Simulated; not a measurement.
Mg2Sn: response to strain

The parent structure is Mg$_{2}$Sn (space group Fm-3m, No. 225; a = 6.8176 Å; relaxed with 0.1 eV smearing). Axes: x, y, z lie along the cube axes.

Strains are applied to the cell and any free atomic positions relax; under biaxial strain the out-of-plane vector relaxes too; under stress the whole cell relaxes.

Computed with PBE, no SOC.

Notes on the quantities. in-plane stress: mean in-plane stress (compression positive).

| change | in-plane stress | out-of-plane strain | space group |
|---|---|---|---|
| base | – | – | Fm-3m (No. 225) |
| biaxial strain −3.56 %, plane normal [001], relaxed out of plane | +3.2 GPa | +2.61 % | I4/mmm (No. 139) |
| biaxial strain −1.11 %, plane normal [001], relaxed out of plane | (withheld) | (withheld) | I4/mmm (No. 139) |
| biaxial strain +0.79 %, plane normal [001], relaxed out of plane | -0.6 GPa | -0.59 % | I4/mmm (No. 139) |
| biaxial strain −0.53 %, plane normal [111], relaxed out of plane | +0.5 GPa | +0.29 % | R-3m (No. 166) |
| biaxial strain +2.64 %, plane normal [111], relaxed out of plane | -2.1 GPa | -1.33 % | R-3m (No. 166) |
| biaxial strain +3.52 %, plane normal [111], relaxed out of plane | -2.7 GPa | -1.75 % | R-3m (No. 166) |
| biaxial strain +4.98 %, plane normal [111], relaxed out of plane | -3.6 GPa | -2.44 % | R-3m (No. 166) |
| uniaxial strain ε_zz = −0.19 % | – | – | I4/mmm (No. 139) |
| uniaxial stress, 3 GPa tension along z | – | – | I4/mmm (No. 139) |

Task: What belongs in the blanks?

Result: 
- biaxial strain −1.11 %, plane normal [001], relaxed out of plane, in-plane stress: +0.9 GPa
- biaxial strain −1.11 %, plane normal [001], relaxed out of plane, out-of-plane strain: +0.81 %

Beyond what the load breaks, stability against distortions was not tested.
